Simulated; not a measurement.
# GaN: Al on a Ga site

Consider a 16-atom supercell of GaN in the wurtzite structure (space group P6_3mc, No. 186; a = 3.2184 Å, c = 5.2432 Å) at its relaxed geometry.

It is then changed as follows: a neutral Al on a Ga site, atoms relaxed at fixed cell, starting from a slightly rattled geometry.

All numbers come from PBE, PAW, 420 eV (spin-orbit coupling left out). Γ-centred 6×6×6 mesh, Fermi–Dirac width 0.01 eV.

The largest displacement of a host atom from its site in the perfect cell amounts to 0.06 Å.

Cost of the whole job for the changed cell (relaxation, final SCF and bands): roughly 30 core-minutes.

The cell is small, so the values are those of an ordered compound at a high defect concentration; dilute-limit values will differ. The defect cell was run spin-polarised and ends with 0.0 μB, as expected: Al has as many valence electrons as the Ga it replaces, so all shells stay closed.
